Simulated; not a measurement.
**Be: response to strain**

Start from Be in the hcp (Mg type) structure (space group P6_3/mmc, No. 194; a = 2.2627 Å, c = 3.5664 Å; relaxed with 0.1 eV smearing). Axes: x lies along a and z along c of the hexagonal cell.

Strains are applied to the cell and any free atomic positions relax.

Method: PBE/PAW, no spin-orbit coupling.

Notes on the quantities. pressure: mean of the normal stresses, compression positive; energy relative to the base: free energy F.

| case | pressure | energy relative to the base | volume per atom |
|---|---|---|---|
| base | 0.0 GPa | 0 meV/atom | 7.91 Å³ |
| uniaxial strain ε_xx = −3.00 % | 3.9 GPa | +7.7 meV/atom | 7.67 Å³ |
| uniaxial strain ε_xx = −2.50 % | 3.2 GPa | +5.3 meV/atom | 7.71 Å³ |
| uniaxial strain ε_xx = −2.00 % | 2.5 GPa | +3.3 meV/atom | 7.75 Å³ |
| uniaxial strain ε_xx = −1.50 % | 1.8 GPa | +1.9 meV/atom | 7.79 Å³ |
| uniaxial strain ε_xx = −1.00 % | 1.2 GPa | +0.8 meV/atom | 7.83 Å³ |
| uniaxial strain ε_xx = −0.50 % | … | +0.2 meV/atom | 7.87 Å³ |
| uniaxial strain ε_xx = +1.00 % | -1.1 GPa | +0.8 meV/atom | 7.99 Å³ |
| uniaxial strain ε_xx = +1.50 % | -1.7 GPa | +1.7 meV/atom | 8.03 Å³ |
| uniaxial strain ε_xx = +2.50 % | -2.7 GPa | +4.4 meV/atom | 8.10 Å³ |

**Question.** Some entries are withheld; estimate them.

**Answer.** 
- uniaxial strain ε_xx = −0.50 %, pressure: 0.6 GPa

No phonon test of stability was made.
